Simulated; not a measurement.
Bi_Si in silicon (start: the Si site; 64-site cell, 2×2×2 shifted sampling), host crystal and elements as references (Δμ(Si) = 0.00 eV, Δμ(Bi) = 0.00 eV; Bi taken from its element, since no compound that bounds it was computed at this level; only phases computed here count, gases as isolated molecules at 0 K). Level of theory: PBE, PAW (plane waves to 420 eV). In charge state +1 (not spin-polarised) the formation energy is 1.19 eV with the Fermi level at the valence-band maximum; take the Fermi level 0.40 eV above it, where this charge is the stable one. The crystal has 4.89 × 10^22 Si sites per cm³.

**Question.** Estimate the equilibrium concentration at 1300 K in the dilute limit, leaving out vibrational entropy and degeneracy.

**Answer.** E_f = 1.19 + (+1)(0.4) = 1.59 eV; kT = 0.1120 eV; c = N exp(−E_f / kT) = 4.89 × 10^22 × exp(−14.2) ≈ 3 × 10^16 cm^-3. An error of 0.2 eV in E_f moves this by a factor of 6.
